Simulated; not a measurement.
```xyz
24
Lattice="3.8493 0.0000 0.0000 0.0000 3.8493 0.0000 0.0000 0.0000 33.8721" Properties=species:S:1:pos:R:3 pbc="T T T"
Zn     0.0000     0.0000     0.0715
S      1.9246     0.0000     1.4336
Zn     1.9246     1.9246     2.7958
S      0.0000     1.9246     4.1562
Zn     0.0000     0.0000     5.5168
S      1.9246     0.0000     6.8776
Zn     1.9246     1.9246     8.2384
S      0.0000     1.9246     9.5993
Zn     0.0000     0.0000    10.9602
S      1.9246     0.0000    12.3211
Zn     1.9246     1.9246    13.6820
S      0.0000     1.9246    15.0428
Zn     0.0000     0.0000    16.4036
S      1.9246     0.0000    17.7642
Zn     1.9246     1.9246    19.1247
S      0.0000     1.9246    20.4868
Zn     0.0000     0.0000    21.8490
Se     1.9246     0.0000    23.3617
Zn     1.9246     1.9246    24.8717
Se     0.0000     1.9246    26.3840
Zn     0.0000     0.0000    27.8963
Se     1.9246     0.0000    29.4086
Zn     1.9246     1.9246    30.9209
Se     0.0000     1.9246    32.4308
```

Levels used, each named beside its values: PBE (plane waves to 420 eV, PAW); r2SCAN (plane waves to 500 eV, PAW); HSE06 (plane waves to 420 eV, PAW). Geometries and values that name no level are of the first. Scalar-relativistic, without spin–orbit coupling; PBE gaps are too small against experiment. Its k-point mesh 6×6×1, Fermi–Dirac width 0.01 eV. HSE06 ran on meshes of its own (5×5×4); its edges and gaps are taken over the mesh and over extra points off it, mostly where PBE has its edges.

### Question
This cell holds two materials in layers. Name them, and give its gap and band alignment.

### Answer
A (001) superlattice of 8 double layers of ZnS and 4 of ZnSe (both in the zinc blende type), in-plane lattice that of ZnS; the cell holds Zn12S8Se4. Offsets are the edge of ZnSe less that of ZnS.
```
Property                                                                                Result
-----------------------------------------------------------------------  ---------------------
strain of bulk ZnSe held on this lattice, in plane and along the normal  -5.04 %, then +5.54 %
PBE gap of the superlattice over the mesh and listed points off it                     1.43 eV
r2SCAN gap of the superlattice over the mesh and listed points off it                  1.98 eV
valence offset, ZnSe less ZnS (PBE)                                                   +0.65 eV
conduction offset, ZnSe less ZnS (PBE)                                                -0.22 eV
valence offset, ZnSe less ZnS (HSE06 edges on the PBE line-up)                        +0.75 eV
conduction offset, ZnSe less ZnS (HSE06 edges on the PBE line-up)                     -0.22 eV
valence offset (r2SCAN)                                                               +0.67 eV
conduction offset (r2SCAN)                                                            -0.18 eV
```
